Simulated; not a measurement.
```yaml
crystal:
  lattice:
    - [0.00013, 6.64070, 6.64076]
    - [6.64070, 0.00013, 6.64076]
    - [6.64083, 6.64083, 0.00000]
  atoms:
    - { symbol: Cd, position: [0.99993, 0.99993, 0.00007] }
    - { symbol: Cd, position: [0.99993, 0.99993, 0.50007] }
    - { symbol: Hg, position: [0.00006, 0.49998, 0.99998] }
    - { symbol: Cd, position: [0.00004, 0.50007, 0.49995] }
    - { symbol: Cd, position: [0.50007, 0.00004, 0.99995] }
    - { symbol: Hg, position: [0.49998, 0.00006, 0.49998] }
    - { symbol: Hg, position: [0.49995, 0.49995, 0.00005] }
    - { symbol: Hg, position: [0.49995, 0.49995, 0.50005] }
    - { symbol: Te, position: [0.12538, 0.12362, 0.12550] }
    - { symbol: Te, position: [0.12362, 0.12538, 0.62550] }
    - { symbol: Te, position: [0.12396, 0.62606, 0.12594] }
    - { symbol: Te, position: [0.12396, 0.62606, 0.62403] }
    - { symbol: Te, position: [0.62606, 0.12396, 0.12403] }
    - { symbol: Te, position: [0.62606, 0.12396, 0.62594] }
    - { symbol: Te, position: [0.62457, 0.62647, 0.12448] }
    - { symbol: Te, position: [0.62647, 0.62457, 0.62448] }
```

The mixing enthalpy is taken against the end members in the zinc blende type, relaxed in the same cell and mesh.

These are PBE (plane waves to 420 eV, PAW) values and carry that method's errors. Spin–orbit coupling is left out; with elements this heavy it can move edges by tenths of an eV. Its k-point mesh 4×4×4, Fermi–Dirac width 0.01 eV.

Question: Give the composition and order of this alloy cell, and its volume, bond lengths, mixing enthalpy and gap.

Answer: A 16-atom cell of (Cd,Hg)Te started in the zinc blende structure, site fractions Cd 0.500, Hg 0.500, short-range order -0.17 in the first shell of the mixed sites (0 is random, a negative value favours unlike neighbours), space group Ima2 at the end, an ordered arrangement that its symmetry holds.
The volume per atom is 36.61 Å³ and the Cd–Te bonds is 2.869 Å on average, from 2.865 to 2.873 (16). The Hg–Te bonds is 2.882 Å on average, from 2.879 to 2.886 (16), the mixing enthalpy per site of the mixed sublattice is 7 meV and the departure of the mean lattice parameter from Vegard's line comes out as under 0.15 %, inside the noise of the relaxations. The PBE gap over the mesh and listed points off it is closed or nearly so.
